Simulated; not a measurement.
**Effect of 5 layers on BeS**

Base system: BeS in the zinc blende structure (space group F-43m, No. 216; a = 4.876 Å). Axes: x, y, z lie along the cube axes.

The change: a free-standing slab of 5 layers (10 atoms, 2 a layer) is cut normal to [110], with 15 Å of vacuum and the in-plane cell held at bulk.

All numbers come from PBE, PAW, 420 eV (no spin-orbit coupling). k-mesh 10×7×1 (Γ-centred); smearing 0.05 eV (Fermi–Dirac), for the changed cell.

- Layer's space group (with vacuum): Pmm2 (No. 25)
- Band gap: 2.71 eV (base 3.15 eV)
- Gap character: indirect, Γ → X
- Smallest direct gap: 3.22 eV (base 5.61 eV)
- Valence-band top at Γ (three highest levels, from the VBM): 0.00, -0.15, -0.32 eV (base 0.00, 0.00, 0.00 eV)
- Excess energy per area of both faces (slab less bulk energy over the cell's area: twice a surface energy): 1.25 J/m²
- Thickness between the outermost nuclei: 7.08 Å
- Change of the spacing d12 from its bulk value of 1.724 Å: -10.6 %
- Change of the spacing d23 from its bulk value of 1.724 Å: +1.8 %

Final structure:

```
CELL_PARAMETERS angstrom
      3.44784     0.00000     0.00000
      0.00000     4.87598     0.00000
      0.00000     0.00000    21.89568
ATOMIC_POSITIONS crystal
  S  0.75000 0.49521 0.33841
  Be 0.25000 0.30170 0.36038
  S  0.25000 0.98353 0.42107
  Be 0.75000 0.73285 0.41856
  S  0.75000 0.48830 0.50000
  Be 0.25000 0.23512 0.50000
  S  0.25000 0.98353 0.57893
  Be 0.75000 0.73285 0.58144
  S  0.75000 0.49521 0.66159
  Be 0.25000 0.30170 0.63962
```

Cost of the whole job for the changed cell (relaxation, final SCF and bands): about 100 core-seconds (a rough figure).

Slab and bulk use different k-meshes, which limits the precision of the excess energy. Stability against distortions was not tested. Labels are those of the standard path for the cell's own space group.
